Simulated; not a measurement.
Step 5 of a relaxation of a melt-quenched model of amorphous Si₂₄O₅₁B₂. It is a model cell: composition and starting density were chosen by hand, and all elements were melted together.

```yaml
crystal:
  lattice:
    - [10.47639, 0.00000, 0.00000]
    - [0.00000, 10.47639, 0.00000]
    - [0.00000, 0.00000, 10.47639]
  atoms:
    - { symbol: Si, position: [0.99402, 0.84134, 0.84098] }
    - { symbol: Si, position: [0.45917, 0.50339, 0.26394] }
    - { symbol: Si, position: [0.62714, 0.60810, 0.46896] }
    - { symbol: Si, position: [0.87713, 0.48614, 0.59335] }
    - { symbol: Si, position: [0.29306, 0.17923, 0.62301] }
    - { symbol: Si, position: [0.75812, 0.17952, 0.27394] }
    - { symbol: Si, position: [0.10766, 0.53192, 0.03769] }
    - { symbol: Si, position: [0.23592, 0.15340, 0.35077] }
    - { symbol: Si, position: [0.65507, 0.93900, 0.15418] }
    - { symbol: Si, position: [0.58264, 0.01850, 0.91554] }
    - { symbol: Si, position: [0.78690, 0.00915, 0.74193] }
    - { symbol: Si, position: [0.53346, 0.86132, 0.39829] }
    - { symbol: Si, position: [0.38815, 0.50979, 0.97944] }
    - { symbol: Si, position: [0.87804, 0.42854, 0.13311] }
    - { symbol: Si, position: [0.81536, 0.70334, 0.03523] }
    - { symbol: Si, position: [0.39197, 0.79907, 0.91483] }
    - { symbol: Si, position: [0.10741, 0.68448, 0.60577] }
    - { symbol: Si, position: [0.80906, 0.21040, 0.54720] }
    - { symbol: Si, position: [0.22277, 0.86026, 0.39620] }
    - { symbol: Si, position: [0.39134, 0.23787, 0.86546] }
    - { symbol: Si, position: [0.36532, 0.63217, 0.49612] }
    - { symbol: Si, position: [0.21476, 0.01881, 0.83417] }
    - { symbol: Si, position: [0.86330, 0.50011, 0.88561] }
    - { symbol: Si, position: [0.57158, 0.08185, 0.57702] }
    - { symbol: O, position: [0.38040, 0.79778, 0.44663] }
    - { symbol: O, position: [0.40384, 0.64206, 0.89090] }
    - { symbol: O, position: [0.45208, 0.55243, 0.11701] }
    - { symbol: O, position: [0.12969, 0.18675, 0.25540] }
    - { symbol: O, position: [0.72415, 0.81431, 0.09044] }
    - { symbol: O, position: [0.24801, 0.23847, 0.48917] }
    - { symbol: O, position: [0.15027, 0.67289, 0.08989] }
    - { symbol: O, position: [0.60752, 0.21241, 0.28478] }
    - { symbol: O, position: [0.49896, 0.58791, 0.55960] }
    - { symbol: O, position: [0.86149, 0.12680, 0.66900] }
    - { symbol: O, position: [0.76594, 0.62210, 0.90953] }
    - { symbol: O, position: [0.29896, 0.88497, 0.82187] }
    - { symbol: O, position: [0.75498, 0.55739, 0.53060] }
    - { symbol: O, position: [0.33167, 0.81409, 0.06016] }
    - { symbol: O, position: [0.33281, 0.28899, 0.72907] }
    - { symbol: O, position: [0.21219, 0.81444, 0.25174] }
    - { symbol: O, position: [0.54920, 0.86576, 0.24677] }
    - { symbol: O, position: [0.73639, 0.03278, 0.88720] }
    - { symbol: O, position: [0.56386, 0.00267, 0.44330] }
    - { symbol: O, position: [0.23937, 0.46767, 0.99120] }
    - { symbol: O, position: [0.84449, 0.45721, 0.74079] }
    - { symbol: O, position: [0.82604, 0.14253, 0.40956] }
    - { symbol: O, position: [0.19202, 0.08020, 0.69201] }
    - { symbol: O, position: [0.76567, 0.03882, 0.20233] }
    - { symbol: O, position: [0.00282, 0.57437, 0.57114] }
    - { symbol: O, position: [0.88505, 0.34489, 0.53162] }
    - { symbol: O, position: [0.56271, 0.02881, 0.06786] }
    - { symbol: O, position: [0.22756, 0.00712, 0.42200] }
    - { symbol: O, position: [0.42464, 0.09570, 0.61230] }
    - { symbol: O, position: [0.07779, 0.96544, 0.88688] }
    - { symbol: O, position: [0.51699, 0.14463, 0.85177] }
    - { symbol: O, position: [0.83187, 0.38708, 0.98784] }
    - { symbol: O, position: [0.52869, 0.87159, 0.88832] }
    - { symbol: O, position: [0.82227, 0.31526, 0.22268] }
    - { symbol: O, position: [0.83494, 0.58648, 0.14360] }
    - { symbol: O, position: [0.59618, 0.54456, 0.32977] }
    - { symbol: O, position: [0.65108, 0.21684, 0.56817] }
    - { symbol: O, position: [0.01330, 0.53991, 0.91234] }
    - { symbol: O, position: [0.03372, 0.44489, 0.14395] }
    - { symbol: O, position: [0.93937, 0.78145, 0.97465] }
    - { symbol: O, position: [0.39012, 0.13909, 0.30091] }
    - { symbol: O, position: [0.87941, 0.88558, 0.74433] }
    - { symbol: O, position: [0.63586, 0.76302, 0.45820] }
    - { symbol: O, position: [0.25245, 0.62103, 0.59960] }
    - { symbol: O, position: [0.12016, 0.78832, 0.48840] }
    - { symbol: O, position: [0.07653, 0.74488, 0.74528] }
    - { symbol: O, position: [0.44565, 0.36972, 0.93423] }
    - { symbol: O, position: [0.65204, 0.98236, 0.66669] }
    - { symbol: O, position: [0.28270, 0.13343, 0.92078] }
    - { symbol: O, position: [0.43358, 0.35340, 0.26418] }
    - { symbol: O, position: [0.34654, 0.56840, 0.35583] }
    - { symbol: B, position: [0.23218, 0.76671, 0.13064] }
    - { symbol: B, position: [0.47797, 0.23101, 0.28240] }
```

The numbers are results of PBE, scalar-relativistic without spin-orbit coupling (plane waves to 420 eV, PAW), not measurements. Sampling: the zone centre alone; Fermi-Dirac width 0.02 eV; no spin polarisation.

Task: What forces act on the atoms?

Result: 
```json
[
 {"atom": "Si1", "Fx": "0.01", "Fy": "-0.02", "Fz": "0.03"},
 {"atom": "Si2", "Fx": "0.05", "Fy": "-0.31", "Fz": "0.11"},
 {"atom": "Si3", "Fx": "-0.04", "Fy": "0.02", "Fz": "-0.04"},
 {"atom": "Si4", "Fx": "-0.12", "Fy": "-0.06", "Fz": "-0.10"},
 {"atom": "Si5", "Fx": "-0.01", "Fy": "-0.05", "Fz": "0.01"},
 {"atom": "Si6", "Fx": "-0.03", "Fy": "0.00", "Fz": "0.00"},
 {"atom": "Si7", "Fx": "0.07", "Fy": "0.21", "Fz": "0.03"},
 {"atom": "Si8", "Fx": "0.09", "Fy": "0.08", "Fz": "-0.12"},
 {"atom": "Si9", "Fx": "0.12", "Fy": "-0.26", "Fz": "0.43"},
 {"atom": "Si10", "Fx": "-0.29", "Fy": "0.16", "Fz": "-0.25"},
 {"atom": "Si11", "Fx": "0.19", "Fy": "0.06", "Fz": "-0.22"},
 {"atom": "Si12", "Fx": "0.06", "Fy": "0.18", "Fz": "0.01"},
 {"atom": "Si13", "Fx": "0.02", "Fy": "-0.02", "Fz": "-0.07"},
 {"atom": "Si14", "Fx": "-0.02", "Fy": "0.15", "Fz": "0.00"},
 {"atom": "Si15", "Fx": "0.06", "Fy": "0.00", "Fz": "0.05"},
 {"atom": "Si16", "Fx": "-0.16", "Fy": "-0.01", "Fz": "0.03"},
 {"atom": "Si17", "Fx": "-0.02", "Fy": "-0.01", "Fz": "-0.05"},
 {"atom": "Si18", "Fx": "0.10", "Fy": "0.05", "Fz": "-0.03"},
 {"atom": "Si19", "Fx": "-0.03", "Fy": "-0.05", "Fz": "-0.07"},
 {"atom": "Si20", "Fx": "-0.07", "Fy": "0.07", "Fz": "0.00"},
 {"atom": "Si21", "Fx": "-0.04", "Fy": "0.01", "Fz": "0.01"},
 {"atom": "Si22", "Fx": "0.06", "Fy": "-0.01", "Fz": "-0.02"},
 {"atom": "Si23", "Fx": "-0.10", "Fy": "0.07", "Fz": "-0.08"},
 {"atom": "Si24", "Fx": "-0.09", "Fy": "-0.07", "Fz": "-0.18"},
 {"atom": "O25", "Fx": "0.01", "Fy": "-0.02", "Fz": "-0.01"},
 {"atom": "O26", "Fx": "0.02", "Fy": "-0.06", "Fz": "0.01"},
 {"atom": "O27", "Fx": "-0.11", "Fy": "0.04", "Fz": "-0.06"},
 {"atom": "O28", "Fx": "-0.02", "Fy": "0.02", "Fz": "-0.02"},
 {"atom": "O29", "Fx": "-0.10", "Fy": "0.04", "Fz": "0.00"},
 {"atom": "O30", "Fx": "0.00", "Fy": "0.06", "Fz": "0.08"},
 {"atom": "O31", "Fx": "-0.01", "Fy": "0.04", "Fz": "0.01"},
 {"atom": "O32", "Fx": "-0.01", "Fy": "0.01", "Fz": "0.01"},
 {"atom": "O33", "Fx": "-0.02", "Fy": "-0.03", "Fz": "-0.04"},
 {"atom": "O34", "Fx": "-0.05", "Fy": "-0.05", "Fz": "0.04"},
 {"atom": "O35", "Fx": "0.01", "Fy": "-0.02", "Fz": "0.05"},
 {"atom": "O36", "Fx": "0.04", "Fy": "-0.01", "Fz": "0.01"},
 {"atom": "O37", "Fx": "0.24", "Fy": "-0.01", "Fz": "0.02"},
 {"atom": "O38", "Fx": "0.01", "Fy": "0.06", "Fz": "-0.13"},
 {"atom": "O39", "Fx": "0.00", "Fy": "0.01", "Fz": "-0.04"},
 {"atom": "O40", "Fx": "0.02", "Fy": "-0.01", "Fz": "-0.09"},
 {"atom": "O41", "Fx": "0.05", "Fy": "0.01", "Fz": "-0.07"},
 {"atom": "O42", "Fx": "0.01", "Fy": "0.05", "Fz": "0.08"},
 {"atom": "O43", "Fx": "0.01", "Fy": "-0.02", "Fz": "0.13"},
 {"atom": "O44", "Fx": "0.01", "Fy": "-0.07", "Fz": "0.02"},
 {"atom": "O45", "Fx": "0.08", "Fy": "-0.06", "Fz": "0.06"},
 {"atom": "O46", "Fx": "-0.01", "Fy": "0.00", "Fz": "-0.04"},
 {"atom": "O47", "Fx": "0.00", "Fy": "0.02", "Fz": "0.03"},
 {"atom": "O48", "Fx": "0.04", "Fy": "-0.01", "Fz": "0.02"},
 {"atom": "O49", "Fx": "0.04", "Fy": "-0.01", "Fz": "0.05"},
 {"atom": "O50", "Fx": "0.02", "Fy": "0.01", "Fz": "0.06"},
 {"atom": "O51", "Fx": "0.13", "Fy": "-0.01", "Fz": "0.10"},
 {"atom": "O52", "Fx": "-0.02", "Fy": "-0.10", "Fz": "0.00"},
 {"atom": "O53", "Fx": "-0.02", "Fy": "-0.03", "Fz": "0.06"},
 {"atom": "O54", "Fx": "-0.03", "Fy": "0.00", "Fz": "-0.07"},
 {"atom": "O55", "Fx": "0.04", "Fy": "-0.02", "Fz": "-0.04"},
 {"atom": "O56", "Fx": "-0.02", "Fy": "-0.03", "Fz": "0.00"},
 {"atom": "O57", "Fx": "0.05", "Fy": "-0.01", "Fz": "0.04"},
 {"atom": "O58", "Fx": "0.03", "Fy": "-0.11", "Fz": "0.04"},
 {"atom": "O59", "Fx": "0.03", "Fy": "0.04", "Fz": "0.00"},
 {"atom": "O60", "Fx": "-0.08", "Fy": "-0.04", "Fz": "-0.10"},
 {"atom": "O61", "Fx": "0.01", "Fy": "0.02", "Fz": "0.02"},
 {"atom": "O62", "Fx": "-0.02", "Fy": "0.03", "Fz": "-0.06"},
 {"atom": "O63", "Fx": "-0.01", "Fy": "-0.04", "Fz": "-0.03"},
 {"atom": "O64", "Fx": "0.04", "Fy": "0.03", "Fz": "-0.05"},
 {"atom": "O65", "Fx": "-0.03", "Fy": "-0.06", "Fz": "0.09"},
 {"atom": "O66", "Fx": "-0.07", "Fy": "0.00", "Fz": "0.02"},
 {"atom": "O67", "Fx": "0.02", "Fy": "-0.07", "Fz": "0.03"},
 {"atom": "O68", "Fx": "0.00", "Fy": "-0.03", "Fz": "0.00"},
 {"atom": "O69", "Fx": "-0.02", "Fy": "0.02", "Fz": "0.03"},
 {"atom": "O70", "Fx": "0.01", "Fy": "0.05", "Fz": "0.04"},
 {"atom": "O71", "Fx": "0.00", "Fy": "0.06", "Fz": "0.00"},
 {"atom": "O72", "Fx": "0.09", "Fy": "-0.02", "Fz": "0.06"},
 {"atom": "O73", "Fx": "-0.02", "Fy": "0.00", "Fz": "0.00"},
 {"atom": "O74", "Fx": "-0.03", "Fy": "0.26", "Fz": "-0.02"},
 {"atom": "O75", "Fx": "-0.03", "Fy": "0.00", "Fz": "0.01"},
 {"atom": "B76", "Fx": "-0.11", "Fy": "-0.22", "Fz": "0.17"},
 {"atom": "B77", "Fx": "-0.02", "Fy": "0.11", "Fz": "-0.01"}
]
```
(forces in eV/Å)
